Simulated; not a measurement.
Band gap of KCdF3 (Pm-3m, No. 221, 5 atoms in the cell; start mp-10175) at several levels of theory

No measured value is used here.

```csv
level (code),value (eV)
dielectric-dependent PBEsol hybrid,7.71
HSE06,5.10
PBE0,5.86
r²SCAN0,6.34
```

Computed values are for a static lattice. Levels without +SOC have no spin–orbit coupling; where heavier elements are present it shifts gaps, mostly down, and can invert bands.  The dielectric-dependent PBEsol hybrid took an exact-exchange fraction of 0.422 (1/ε∞ as computed). Values are at the PBEsol cell. Cutoffs differ between the levels. The program's density-functional and Hartree–Fock values are scalar-relativistic unless marked +SOC, with PAW data made under PBE.

A start named mp-… is a Materials Project structure, which need not be a measured phase.

The program is a quantum-chemistry and plane-wave code.
